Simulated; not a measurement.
## NaF: response to strain

The parent structure is NaF in the rock salt structure (space group Fm-3m, No. 225; a = 4.629 Å). Axes: x, y, z lie along the cube axes.

Strains are applied to the cell and any free atomic positions relax; under biaxial strain the out-of-plane vector relaxes too.

All numbers come from an electronic-structure code, PBEsol, PAW, cutoff 420 eV, spin-orbit coupling left out.

| biaxial strain, plane normal [111], relaxed out of plane (%) | band gap (eV) |
|---|---|
| 0 | 6.20 |
| 0.42 | 6.16 |
| 0.83 | 6.12 |
| 1.25 | 6.08 |
| 1.67 | 6.04 |
| 2.08 | ? |
| 2.5 | 5.96 |

Problem. Fit E_g = E₀ + Dε (ε in %) to the rows shown and predict the withheld row.

Solution. Least squares on the printed values gives E₀ = 6.20 eV, D = -96.0 meV per % of strain (largest residual 0.00 eV); this predicts 6.00 eV, and the run gives 6.00 eV, in agreement.

Whether these cells are dynamically stable was not tested.
